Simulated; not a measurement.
# Response to strain in SrIr2

The reference is SrIr2 in the cubic Laves (MgCu2 type) structure (space group Fd-3m, No. 227; a = 7.640 Å). Axes: x, y, z lie along the cube axes.

Strains are applied to the cell and any free atomic positions relax; under stress the whole cell relaxes.

The values are results of plane-wave PAW DFT at the PBEsol level (unnamed code 420 eV), no spin-orbit coupling, not measurements.

Notes on the quantities. pressure: mean of the normal stresses, compression positive; energy relative to the base: free energy F.

```json
[
 {"change": "base", "pressure": "0.0 GPa", "energy relative to the base": "0 meV/atom", "volume per atom": "18.58 Å³", "space group": "Fd-3m (No. 227)"},
 {"change": "uniaxial strain ε_xx = +2.26 %", "pressure": "___", "energy relative to the base": "+6.5 meV/atom", "volume per atom": "19.00 Å³", "space group": "I4_1/amd (No. 141)"},
 {"change": "uniaxial stress, 2 GPa compression along z", "pressure": "–", "energy relative to the base": "___", "volume per atom": "18.51 Å³", "space group": "I4_1/amd (No. 141)"},
 {"change": "tensor shear ε_yz = +0.20 %", "pressure": "0.0 GPa", "energy relative to the base": "+0.1 meV/atom", "volume per atom": "18.58 Å³", "space group": "Imma (No. 74)"},
 {"change": "tensor shear ε_xz = +3.42 %", "pressure": "0.6 GPa", "energy relative to the base": "___", "volume per atom": "18.56 Å³", "space group": "Imma (No. 74)"}
]
```

Q: Complete the table.

A: 
- uniaxial strain ε_xx = +2.26 %, pressure: -3.5 GPa
- uniaxial stress, 2 GPa compression along z, energy relative to the base: +1.6 meV/atom
- tensor shear ε_xz = +3.42 %, energy relative to the base: +18 meV/atom

Without a gap, meshes like the base's 11×11×11 leave anisotropic stresses uncertain by several tenths of a GPa, and small strain energies with them. Stability under load was not tested beyond the relaxation. The final runs are not spin-polarised.
